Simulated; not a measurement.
A periodic model of amorphous Al₁₂Sb₁₂Se₃₆: The frame is taken from the quench, at a set temperature of 300 K (mean kinetic temperature of the stretch 301 K), run with the CHGNet potential and a short-range wall. The volume is set by the preparation, not predicted. It is a model cell: composition and starting density were chosen by hand, and all elements were melted together. Levels lie close to the Fermi energy in this frame, and no moments were tried. The stretch lasted under a few ps.

```
AlSbSe3
1.0
   12.02727     0.00000     0.00000
    0.00000    12.02727     0.00000
    0.00000     0.00000    12.02727
Al Sb Se
12 12 36
Direct
  0.34006   0.57654   0.03511
  0.90779   0.26253   0.07163
  0.91939   0.56074   0.62872
  0.32581   0.43812   0.25341
  0.93852   0.31907   0.45980
  0.50874   0.77944   0.89394
  0.27881   0.77754   0.79876
  0.75218   0.21326   0.27888
  0.84148   0.51491   0.36277
  0.61069   0.65153   0.17195
  0.14686   0.87603   0.06466
  0.47863   0.23368   0.62546
  0.02121   0.62281   0.01867
  0.49044   0.21576   0.02871
  0.23076   0.43666   0.54331
  0.52167   0.61932   0.44935
  0.08298   0.17552   0.87880
  0.16947   0.03887   0.27464
  0.52878   0.99972   0.17600
  0.73886   0.75910   0.81325
  0.24316   0.74195   0.43452
  0.79786   0.00690   0.51502
  0.22969   0.07577   0.58742
  0.67985   0.08948   0.75877
  0.31999   0.37127   0.05422
  0.20937   0.61269   0.88129
  0.96226   0.21487   0.25092
  0.53551   0.58212   0.98580
  0.13126   0.66837   0.63135
  0.71291   0.30175   0.09051
  0.55920   0.07931   0.54017
  0.86351   0.92746   0.70742
  0.20335   0.06797   0.03979
  0.81857   0.60714   0.19375
  0.99881   0.69346   0.47938
  0.45504   0.74572   0.70237
  0.30701   0.22064   0.72349
  0.18402   0.93632   0.74350
  0.48612   0.20346   0.25698
  0.33213   0.81141   0.00225
  0.06199   0.85146   0.24199
  0.67478   0.82834   0.02239
  0.89266   0.10300   0.93173
  0.98454   0.12895   0.53422
  0.00246   0.38134   0.65758
  0.75418   0.62404   0.51621
  0.53197   0.48253   0.28847
  0.84610   0.57217   0.81530
  0.51978   0.79005   0.28059
  0.98747   0.82628   0.94218
  0.44597   0.41620   0.55330
  0.33643   0.93707   0.42759
  0.74246   0.33535   0.43814
  0.04519   0.46948   0.35214
  0.29566   0.63501   0.22709
  0.01456   0.38378   0.95253
  0.71401   0.01497   0.26945
  0.24796   0.28982   0.37369
  0.49949   0.98992   0.86631
  0.59903   0.28561   0.78988
```

Method: PBE-D3(BJ), scalar-relativistic without spin-orbit coupling, PAW (unnamed code default set, large-core Se) (plane waves to 420 eV). Sampling: one k-point at (1/4, 1/4, 1/4); Fermi-Dirac width 0.05 eV; no spin polarisation. One k-point is coarse where levels lie close to the Fermi energy, as here: forces can move by some tenths of an eV/Å on a denser mesh.

Task: What static pressure (without the ions' kinetic part) does the frame have on this sampling and cutoff?

Result: -13.2 kbar

Task: Which atoms bear the largest forces, and how large is the r.m.s. force component?

Result: Se26 (1.96 eV/Å along [-0.39, -0.91, -0.16]), Al5 (1.49 eV/Å along [0.92, -0.18, 0.35]), Se55 (1.46 eV/Å along [-0.64, -0.62, -0.44]), Al2 (1.45 eV/Å along [-0.18, -0.08, -0.98]), Al12 (1.36 eV/Å along [0.47, 0.51, 0.72]), Al8 (1.30 eV/Å along [-0.19, -0.04, -0.98]), Se54 (1.23 eV/Å along [-0.82, -0.42, 0.40]), Se45 (1.19 eV/Å along [-0.32, 0.18, -0.93]). The r.m.s. component is 0.50 eV/Å.
